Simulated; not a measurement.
Registries of Mg-slab on WS2 (WS2 trigonal-prismatic (1H); layers strained to one cell); energies are over the lowest registry tried, which need not be among these:

A. parallel, no shift, started at 2.9 Å; facing Mg over W, second Mg layer over S
B. antiparallel, shifted by (2/3,1/3), started at 2.9 Å; facing Mg over W, second Mg layer over the empty hexagon centres of WS2
C. parallel, shifted by (1/3,2/3), started at 2.9 Å; facing Mg atop S
D. parallel, shifted by (2/3,1/3), started at 2.9 Å; facing Mg over the empty hexagon centres of WS2, second Mg layer over W
E. antiparallel, shifted by (1/3,2/3), started at 2.9 Å; facing Mg over the empty hexagon centres of WS2, second Mg layer over S

These are PBE+D3(BJ) (plane waves to 420 eV, PAW) values and carry that method's errors. Scalar-relativistic, without spin–orbit coupling; with elements this heavy it can move edges by tenths of an eV. A dipole correction is on.

Problem. Order them by energy over the lowest registry, lowest first.

Solution. C (0.0 meV/Å²), D (8.3 meV/Å²), B (10.9 meV/Å²), E (12.6 meV/Å²), A (14.0 meV/Å²). From this start, A and E relaxed to wider gaps between the layers than B and D; lower minima at closer gaps aren't ruled out for them.
